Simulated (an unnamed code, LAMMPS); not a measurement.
Si well of 13 atomic layers along [001] in random Si0.7Ge0.3, interfaces one step of a layer

Cell 16.67 × 16.67 × 54.95 Å, Si592Ge128, 720 atoms. Prepared with Tersoff's 1989 multicomponent potential (SiCGe.tersoff) (LAMMPS): minimisation. 

That structure was taken 2 relaxation steps further with PBE in the same fixed cell, which leaves forces of up to about 0.02 eV/Å or more on atoms, so it is not fully at the PBE minimum. Settings: support functions at accuracy medium on the grid of 370 eV in the unnamed code. Basis: localised support functions (accuracy medium) on a full density matrix. k-points: zone centre alone; occupations: Fermi-Dirac, 0.010 eV; spin polarisation not allowed. Scalar-relativistic, no spin-orbit coupling.

Q: What do these first DFT steps change in the classical structure?

A: The energy falls by 0.2 meV an atom over 2 steps; atoms move by 0.009 Å root mean square, 0.02 Å at most.
```csv
quantity,classical minimum,after DFT steps
4-fold atoms (%),100.0,100.0
spread of bond angles (°),0.9,1.1
```
